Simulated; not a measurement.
Response to strain in Cu

Take Cu in the fcc (Cu type) structure (space group Fm-3m, No. 225; a = 3.564 Å; relaxed with 0.1 eV smearing) as the base. Axes: x, y, z lie along the cube axes.

Strains are applied to the cell and any free atomic positions relax; under biaxial strain the out-of-plane vector relaxes too.

Method: PBEsol (PAW, spin-orbit coupling left out).

Candidates:
(a) biaxial strain −2.50 %, plane normal [001], relaxed out of plane
(b) biaxial strain +1.50 %, plane normal [001], relaxed out of plane
(c) biaxial strain +2.00 %, plane normal [001], relaxed out of plane

Order them by out-of-plane strain, highest first.

(a) biaxial strain −2.50 %, plane normal [001], relaxed out of plane (+3.37 %), (b) biaxial strain +1.50 %, plane normal [001], relaxed out of plane (-2.16 %), (c) biaxial strain +2.00 %, plane normal [001], relaxed out of plane (-2.91 %)

No phonon test of stability was made. The final runs are not spin-polarised.
